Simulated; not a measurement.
**C axis length of ZnS (P6₃mc, No. 186, 12 atoms in the cell; start COD 9013162; wurtzite-6H, a stacking polytype) at several levels of theory**

No measured value is used here.

```csv
level (code),value (Å)
LDA,[?]
PBE,18.876
PBEsol,[?]
PBE-D3(BJ),18.649
r²SCAN,18.695
r²SCAN+rVV10,18.625
HSE06,18.803
```

### Question
Complete the blanks.

### Answer

- LDA, value (Å): 18.374
- PBEsol, value (Å): 18.578

PBE, PBE-D3(BJ), HSE06: the relaxation could not lower the start's symmetry, so the cell can be a saddle point above a distorted one. Cutoffs and k meshes differ between the levels. The program's density-functional and Hartree–Fock values are scalar-relativistic unless marked +SOC, with PAW data made under PBE.
